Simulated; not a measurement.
(Ti,Si)O2: TiO$_{4}$Si

A 24-atom cell of (Ti,Si)O2 started in the monoclinic (baddeleyite) structure, site fractions Ti 0.500, Si 0.500, short-range order -0.29 among the nearest mixed sites of the first mixed sublattice (0 is random, a negative value favours unlike neighbours), space group P1 at the end, its cell sheared by up to 10° against the end member's.

Values marked by level come from PBE (plane waves to 420 eV, PAW); HSE06 (plane waves to 420 eV, PAW). Geometries and values that name no level are of the first. Scalar-relativistic, without spin–orbit coupling; the runs are not spin-polarised; PBE gaps are too small against experiment. Its k-point mesh 2×4×4, Fermi–Dirac width 0.01 eV. HSE06 ran on meshes of its own (2×3×3); its edges and gaps are taken over the mesh and over extra points off it, mostly where PBE has its edges.

```
Quantity                                                                                                                                                                                                                             Value
--------------------------------------------------------  --------------------------------------------------------------------------------------------------------------------------------------------------------------------------------
volume per atom                                                                                                                                                                                                                    9.13 Å³
O–Si bonds (within 1.22 times the sum of covalent radii)                                                                                                                                      1.821 Å on average, from 1.731 to 1.939 (24)
O–Ti bonds (within 1.22 times the sum of covalent radii)                                                                                                                                      1.974 Å on average, from 1.846 to 2.130 (24)
check of the structure type                               not passed: over a tenth of the atoms count other neighbours than the ideal type within 1.2 times their shortest bond (scaled by covalent radii), so no mixing enthalpy is given
PBE gap over the mesh and listed points off it                                                                                                                                                                                     2.20 eV
HSE06 gap (2×3×3 mesh)                                                                                                                                                                                                             3.79 eV
```

```xyz
24
Lattice="9.4429 -0.1128 -0.8196 -0.0588 4.3885 -0.0063 0.4621 0.0200 5.2466" Properties=species:S:1:pos:R:3 pbc="T T T"
Si     1.4717     2.2100     3.2872
Si     6.1592     2.1251     2.9517
Si     3.7497     2.1422     1.5047
Ti     8.2913     2.1231     0.9574
Ti     3.8720     4.3553     3.9803
Ti     8.5921     4.3130     3.5521
Ti     1.3420     0.0384     0.7744
Si     5.9058    -0.1203     0.3123
O      0.8217     1.1425     4.5488
O      5.5750     0.9410     4.2130
O      4.3782     3.3146     0.3325
O      9.0543     3.3356    -0.2070
O      4.6375     2.9918     2.8593
O      9.4520     3.1081     2.4228
O      0.5536     1.2369     2.0451
O      5.2301     1.0951     1.5970
O      2.3121     3.3205     4.4073
O      6.9496     3.2503     4.0957
O      2.8882     1.0710     0.4060
O      7.3748     0.8031     0.0419
O      2.9455     1.2104     2.9620
O      7.6098     1.2277     2.6572
O      2.2464     3.1207     1.8555
O      6.7421     3.1926     1.4910
```
